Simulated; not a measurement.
# tetragonal BaTiO3 (1 0 0) on cubic ScF3 (0 0 1) (film strained to the substrate, faces as cut)

A periodic stack without vacuum, tetragonal BaTiO3 (1 0 0) on cubic ScF3 (0 0 1) (film strained to the substrate, faces as cut): substrate slab Sc3F10, film Ba3O7Ti2, surface cells [[0, 1], [-1, 0]] and [[0, 1], [-1, 0]], film strained by -3.3 and +1.9 %, faces F/F and BaO/BaO as cut (like faces can put a slab off its formula).

The start was prepared with a machine-learned potential, and the result is one local minimum, with the in-plane cell held and forces under 0.04 eV/Å; the film can end far from its bulk form.

Computed with PBE (plane waves to 420 eV, PAW). No spin–orbit coupling; the runs are not spin-polarised; PBE gaps are too small against experiment. Its k-point mesh 6×6×1, Fermi–Dirac width 0.05 eV.

* **interface area**: 16.5 Å²
* **period**: 24.42 Å
* **gaps between the outermost planes at the two interfaces**: 1.91 and 1.90 Å
* **Ba–Sc contacts across the interfaces within 1.22 times the sum of covalent radii**: 4, mean 4.40 Å
* **Ba–F contacts across the interfaces within 1.22 times the sum of covalent radii**: 4, mean 2.79 Å

```xyz
25
Lattice="4.0623 0.0000 -0.0432 -0.0003 4.0625 -0.0139 -1.6165 -1.7852 24.4486" Properties=species:S:1:pos:R:3 pbc="T T T"
Sc    -0.0162    -0.5948     3.0924
F     -0.0162     1.4366     3.0198
F      2.0157    -0.5942     3.1011
F     -0.0417    -0.6015     1.0933
Sc     0.0412    -0.5652     7.1676
F      0.0413     1.4660     7.1571
F      2.0724    -0.5651     7.1482
F      0.0133    -0.5782     5.1358
Sc     0.0981    -0.5418    11.2425
F      0.0976     1.4890    11.2046
F      2.1294    -0.5426    11.2827
F      0.0684    -0.5536     9.1987
F      0.1171    -0.5322    13.2403
Ba     2.1936    -0.5594    15.1281
O      0.3190     1.5301    15.4600
Ba     2.3310    -0.5040    19.3555
Ti     0.1922     1.4494    17.2817
O      2.3606     1.5344    17.3196
O      0.3094     1.5203    19.3688
O      0.2994    -0.4779    17.3632
Ba     2.4176    -0.3914    23.5872
Ti     0.3908     1.6199    21.4585
O      2.3196     1.5142    21.3609
O      0.3251     1.4809    23.2796
O      0.3076    -0.5467    21.4044
```
